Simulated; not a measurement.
Cost and result by functional for the adsorption energy of H on the 1x1 (0001) surface of Ti3Al (cut with top plane Al + 3 Ti), one in a 1x1 cell, started at the site 'top Ti', in the program (plane waves, PAW). Single points on the PBE structure, on one kind of machine; costs are rough ratios of the slab run's core time (references not counted) to the cheapest single point. r2SCAN's cost holds its higher cutoff (500 against 420 eV). Differences are taken against r2SCAN for comparison alone: no measured value is at hand, so the table doesn't rank accuracy.

Host crystal: Ti3Al, a metal or without a clear band gap (PBE).

Slab: 17 atoms, 7.1 Å thick at the start under the adsorbate (thin: gaps and levels are the slab's own); k 6x6x1, smearing 0.1 eV, dipole-corrected; 8 atoms held, the rest relaxed; start symmetry kept, larger cells not searched; no spin, no spin-orbit, no U, no dispersion correction. At the end it is bonded to 3 Ti. In PBE it is, or lies within 0.03 eV of, the lowest of the starts that converged. These notes are the PBE run's. Adsorption energies are against ½ H2(g). A negative adsorption energy means that the adsorbate is more stable on the surface than in its reference.

```
functional                     relative cost  adsorption energy (eV)  less r2SCAN (eV)
-----------------------------  -------------  ----------------------  ----------------
RPBE                                       1                   -1.08              0.27
r2SCAN                                     2                   -1.35              0.00
PBE (the relaxed run's value)              –                   -1.20              0.15
```

The values span 0.27 eV, while the single points' costs differ by a factor of roughly 2. Differences are of unrounded values.

The program is a quantum-chemistry and plane-wave code.
